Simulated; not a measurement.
The parent structure is ZnS in the zinc blende structure (space group F-43m, No. 216; a = 5.443 Å). Axes: x, y, z lie along the cube axes.

Level of theory: plane-wave PAW DFT at the PBE level (unnamed code 420 eV), without spin-orbit coupling.

Strains are applied to the cell and any free atomic positions relax; under biaxial strain the out-of-plane vector relaxes too.

One change was made to it. Results:

The pressure (mean of the normal stresses, compression positive) rises by 1.58 GPa, from 0.01 GPa to 1.59 GPa; the band gap increases by 0.018 eV, from 2.02 eV to 2.03 eV.

Problem. Name the change that was made.
A. biaxial strain −2.00 %, plane normal [001], relaxed out of plane
B. biaxial strain −2.50 %, plane normal [001], relaxed out of plane
C. biaxial strain −1.00 %, plane normal [001], relaxed out of plane
D. biaxial strain +2.50 %, plane normal [001], relaxed out of plane

Solution. B, biaxial strain −2.50 %, plane normal [001], relaxed out of plane. For comparison, the pressure in the other runs: biaxial strain +2.50 %, plane normal [001], relaxed out of plane gives -1.37 GPa; biaxial strain −2.00 %, plane normal [001], relaxed out of plane gives 1.25 GPa; biaxial strain −1.00 %, plane normal [001], relaxed out of plane gives 0.61 GPa.

No phonon test of stability was made.
